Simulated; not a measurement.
F on the C site (F_C) in metastable 2H silicon carbide: one set of geometries, relaxed with PBE, evaluated (PAW, plane waves to 420 eV, 500 eV under r2SCAN) with PBE, r2SCAN.

Details: 96-site cell; 2×2×2 shifted k-points; start: the C site; charged states image-corrected; corrections pass 1 eV, so highly charged states may be off by several tenths; flagged in the runs: a host whose relaxation on this sampling wasn't shown to rest, a strain field that reaches the edge of the cell.

| quantity | PBE | r2SCAN |
|---|---|---|
| host gap (eV) | 2.31 | ___ |
| ε(+3/+2) above the VBM (eV) | 0.59 | ___ |
| ε(+2/+1) above the VBM (eV) | 0.59 | ___ |
| ε(+1/0) above the VBM (eV) | 2.04 | ___ |
| largest moment on one atom at charge +2 (μB) | 0.05 | ___ |
| neutral formation energy against graphite, F2 molecule in a box (eV) | 2.09 | ___ |
| largest moment on one atom at charge 0 (μB) | 0.10 | ___ |

Question: Given the lower rungs, what does r2SCAN give?

Answer: 
- host gap (eV), r2SCAN: 2.68
- ε(+3/+2) above the VBM (eV), r2SCAN: 0.76
- ε(+2/+1) above the VBM (eV), r2SCAN: 0.74
- ε(+1/0) above the VBM (eV), r2SCAN: 2.25
- largest moment on one atom at charge +2 (μB), r2SCAN: 0.06
- neutral formation energy against graphite, F2 molecule in a box (eV), r2SCAN: 2.28
- largest moment on one atom at charge 0 (μB), r2SCAN: 0.11

The program is a code for electronic structure.
